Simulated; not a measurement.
SiF4 (I-43m, No. 217, 5 atoms in the cell) was calculated with PBE (PAW).

Numerical settings: plane-wave cutoff 520 eV, 10×10×10 k mesh, Fermi–Dirac smearing 0.01 eV, scalar-relativistic PAW data made under PBE.

Cell (measured lattice):

```
F4Si
1.0
   -2.72929     2.72929     2.72929
    2.72929    -2.72929     2.72929
    2.72929     2.72929    -2.72929
Si F
1 4
Direct
  0.00000   0.00000   0.00000
  0.67000   0.67000   0.67000
  0.00000   0.00000   0.33000
  0.00000   0.33000   0.00000
  0.33000   0.00000   0.00000
```

Problem. Predict the band gap and smallest direct gap on the k points sampled.

Solution. 
* **band gap**: 7.96 eV (indirect)
* **smallest direct gap on the k points sampled**: 8.51 eV

Note: cell and atoms aren't relaxed at this level (largest force component 0.38 eV/Å, pressure 3.6 GPa).

Computed values are for the static lattice.
